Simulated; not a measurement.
Starting structure for a constructed model of the (0001) surface of hcp Hf, a pseudomorphic layer of Cu in the host's stacking (bottom of the slab: a bare face, its two planes held).

```xyz
7
Lattice="3.2049 0.0000 0.0000 -1.6024 2.7755 0.0000 0.0000 0.0000 31.5000" Properties=species:S:1:pos:R:3 pbc="T T T"
Hf     1.6024     0.9252     8.1167
Hf     0.0000     1.8503    10.6503
Hf     1.6024     0.9252    13.1839
Hf     0.0000     1.8503    15.7175
Hf     1.6024     0.9252    18.2512
Hf     0.0000     1.8503    20.7848
Cu     1.6024     0.9252    23.3833
```

Method: PBE (plane waves to 420 eV, PAW).

Model: 7-atom slab, 15.3 Å thick at the start, 13x13x1 mesh, Fermi-Dirac 0.1 eV, dipole correction, 2 atoms held, the rest relaxed; held to the start's symmetry, so lower structures may exist; no spin, no spin-orbit, no U. Held atoms (counted from 1): 1, 2.

**Question.** Which atoms move most when this structure relaxes, how far, and what energy is gained?

**Answer.** the energy falls by 0.55 eV. It is one candidate, not shown to be the stable structure of the face. Moves over a fifth of the largest (Å, atoms counted from 1):

```
atom    Δx    Δy     Δz
----  ----  ----  -----
Cu7   0.00  0.00  -0.60
```

Path of the relaxation:

```tsv
step	E − E_final (eV)	largest force component (eV/Å)
1	0.551	1.327
2	0.197	1.001
3	0.032	0.206
4	0.005	0.121
5	0.000	0.007
6	0.000	0.007
```
